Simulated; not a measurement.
Consider a periodic stack without vacuum, rhombohedral Bi (1 0 0) on zinc-blende InAs (1 1 0) (film strained to the substrate, started from cuts of the bulks and a machine-learned relaxation; slabs As12In12 and Bi18): substrate slab As12In12, film Bi18, surface cells [[0, -1], [2, -1]] and [[1, 0], [1, 1]], film strained by -4.5 and +1.6 %, outermost planes AsIn/AsIn and Bi/Bi as cut, which need not be the usual terminations. Its start:

```yaml
crystal:
  lattice:
    - [4.37394, 0.00000, 0.00415]
    - [4.37394, 12.37137, -0.03402]
    - [2.94090, 5.58629, 25.53577]
  atoms:
    - { symbol: As, position: [0.61074, 0.08996, 0.02736] }
    - { symbol: As, position: [0.10646, 0.59001, 0.02792] }
    - { symbol: As, position: [0.83891, 0.31378, 0.12015] }
    - { symbol: As, position: [0.34217, 0.81391, 0.11920] }
    - { symbol: As, position: [0.57773, 0.03257, 0.20304] }
    - { symbol: As, position: [0.07556, 0.53348, 0.20336] }
    - { symbol: As, position: [0.80394, 0.24582, 0.29327] }
    - { symbol: As, position: [0.30361, 0.74627, 0.29297] }
    - { symbol: As, position: [0.52189, 0.96231, 0.37564] }
    - { symbol: As, position: [0.02203, 0.46214, 0.37566] }
    - { symbol: As, position: [0.73478, 0.15636, 0.47190] }
    - { symbol: As, position: [0.23574, 0.65639, 0.47145] }
    - { symbol: In, position: [0.71708, 0.94172, 0.11789] }
    - { symbol: In, position: [0.21277, 0.44198, 0.11849] }
    - { symbol: In, position: [0.98325, 0.20773, 0.04139] }
    - { symbol: In, position: [0.47858, 0.70856, 0.04019] }
    - { symbol: In, position: [0.67969, 0.87334, 0.29010] }
    - { symbol: In, position: [0.17990, 0.37323, 0.29010] }
    - { symbol: In, position: [0.95174, 0.15585, 0.20835] }
    - { symbol: In, position: [0.44983, 0.65724, 0.20777] }
    - { symbol: In, position: [0.61830, 0.78435, 0.45080] }
    - { symbol: In, position: [0.11799, 0.28417, 0.45089] }
    - { symbol: In, position: [0.89257, 0.08625, 0.38227] }
    - { symbol: In, position: [0.39260, 0.58654, 0.38175] }
    - { symbol: Bi, position: [0.97650, 0.77175, 0.56036] }
    - { symbol: Bi, position: [0.11939, 0.55894, 0.65420] }
    - { symbol: Bi, position: [0.62106, 0.05870, 0.65350] }
    - { symbol: Bi, position: [0.29917, 0.92027, 0.60176] }
    - { symbol: Bi, position: [0.79749, 0.41947, 0.60323] }
    - { symbol: Bi, position: [0.47875, 0.27265, 0.56035] }
    - { symbol: Bi, position: [0.40661, 0.71703, 0.70747] }
    - { symbol: Bi, position: [0.54146, 0.51386, 0.80771] }
    - { symbol: Bi, position: [0.04329, 0.01516, 0.80667] }
    - { symbol: Bi, position: [0.73136, 0.85965, 0.75734] }
    - { symbol: Bi, position: [0.23319, 0.35737, 0.75893] }
    - { symbol: Bi, position: [0.90579, 0.21634, 0.70704] }
    - { symbol: Bi, position: [0.84538, 0.66177, 0.86393] }
    - { symbol: Bi, position: [0.03848, 0.45833, 0.95940] }
    - { symbol: Bi, position: [0.54253, 0.95677, 0.95952] }
    - { symbol: Bi, position: [0.19321, 0.82073, 0.90928] }
    - { symbol: Bi, position: [0.69921, 0.31870, 0.91152] }
    - { symbol: Bi, position: [0.34436, 0.16177, 0.86344] }
```

The start was prepared with a machine-learned potential, and the result is one local minimum, with the in-plane cell held and forces under 0.04 eV/Å; the film can end far from its bulk form.

All values below come from PBE (plane waves to 420 eV, PAW). No spin–orbit coupling; the runs are not spin-polarised. Its k-point mesh 6×2×1, Fermi–Dirac width 0.05 eV.

Predict the relaxed interface.


- period: 25.34 Å
- heights between the nearest atoms of the two slabs at the two interfaces: 2.28 and 1.53 Å
- As–Bi contacts across the interfaces within 1.22 times the sum of covalent radii: 4, mean 3.12 Å
- Bi–In contacts across the interfaces within 1.22 times the sum of covalent radii: 4, mean 3.07 Å
